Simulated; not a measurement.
Time series of an NVE run of In (body-centred tetragonal), cell In36, begun in the crystal structure, held near 10 GPa [in the run: it stayed crystalline; density 8.16 g/cm³, volume -11 % from the start crystal's; cell edges -8, -8, +5 % from the start crystal's; the shifted 2×2×2 k-mesh leaves a false gap of 0.69 eV on average in this metal, so the change of shape may be an artefact of the mesh and should not be taken as indium's or PBE's]. Level of theory: PBE (plane waves, PAW). Free energies are counted from the first row's. On the run's last frame a denser k-mesh moved the forces by 0.045 eV/Å rms, the static pressure by 0.01 GPa and the free energy by 40 meV/atom, which is about how far such values are converged.

```csv
t (fs),F − F0 (eV),E_kin (eV),P (GPa)
0.0,0.000,1.606,9.90
168.0,0.256,1.351,10.02
336.0,0.199,1.408,9.98
504.0,0.304,1.303,10.01
672.0,0.100,1.506,9.94
840.0,0.100,1.507,9.94
1008.0,-0.052,1.659,9.88
1176.0,0.454,1.153,10.04
1344.0,0.342,1.265,10.01
1512.0,0.022,1.585,9.91
1680.0,0.268,1.339,9.99
1848.0,0.187,1.420,9.97
2016.0,0.271,1.336,10.00
2184.0,0.368,1.239,10.05
2352.0,0.023,1.584,9.90
2520.0,0.157,1.450,9.97
2688.0,0.299,1.308,10.04
2856.0,-0.050,1.656,9.88
3024.0,0.132,1.475,9.98
3192.0,0.226,1.381,10.02
3360.0,0.109,1.498,9.94
3528.0,0.103,1.503,9.93
3696.0,0.076,1.530,9.89
3864.0,0.040,1.566,9.90
4032.0,0.203,1.404,9.98
4200.0,-0.002,1.609,9.90
4368.0,0.283,1.324,9.98
4536.0,0.492,1.115,10.06
4704.0,0.117,1.490,9.92
4872.0,0.291,1.316,10.01
5040.0,-0.013,1.619,9.91
5208.0,0.112,1.495,9.96
```

**Question.** Estimate the mean temperature and pressure of the run and judge its energy conservation.

**Answer.** With 3N − 3 = 105 degrees of freedom, T = 2⟨E_kin⟩/((3N − 3)k_B) = 311 ± 2 K over all steps; mean pressure 9.97 GPa; F + E_kin drifts by 0.00 meV/atom per ps, negligible against the kinetic energy.
